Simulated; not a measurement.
Consider K in the bcc (W type) structure (space group Im-3m, No. 229; a = 5.215 Å; relaxed with 0.1 eV smearing). Axes: x, y, z lie along the cube axes.

The values are results of PBEsol, PAW, 420 eV (spin-orbit coupling left out), not measurements.

Strains are applied to the cell and any free atomic positions relax; under biaxial strain the out-of-plane vector relaxes too. The base cell keeps a residual pressure of about 0.01 GPa. K is so soft that this leaves the base volume slightly too small, so part of any volume change from the base is not due to strain.

One change was made to it. Results:

```json
[
 {"quantity": "energy relative to the base (free energy F)", "base": "0 meV/atom", "after": "+0.2 meV/atom"},
 {"quantity": "volume per atom", "base": "70.90 Å³", "after": "71.51 Å³"},
 {"quantity": "pressure (mean of the normal stresses, compression positive)", "base": "0.0 GPa", "after": "0.0 GPa"}
]
```

Name the change that was made.
A) biaxial strain +3.00 %, plane normal [001], relaxed out of plane
B) biaxial strain +1.50 %, plane normal [001], relaxed out of plane
C) biaxial strain −2.50 %, plane normal [001], relaxed out of plane
D) biaxial strain −1.00 %, plane normal [001], relaxed out of plane
E) biaxial strain +0.50 %, plane normal [001], relaxed out of plane

B, biaxial strain +1.50 %, plane normal [001], relaxed out of plane. For comparison, the volume per atom in the other runs: biaxial strain −2.50 %, plane normal [001], relaxed out of plane gives 70.79 Å³; biaxial strain +0.50 %, plane normal [001], relaxed out of plane gives 71.19 Å³; biaxial strain −1.00 %, plane normal [001], relaxed out of plane gives 70.89 Å³; biaxial strain +3.00 %, plane normal [001], relaxed out of plane gives 72.20 Å³.

Stability against distortions was not tested.
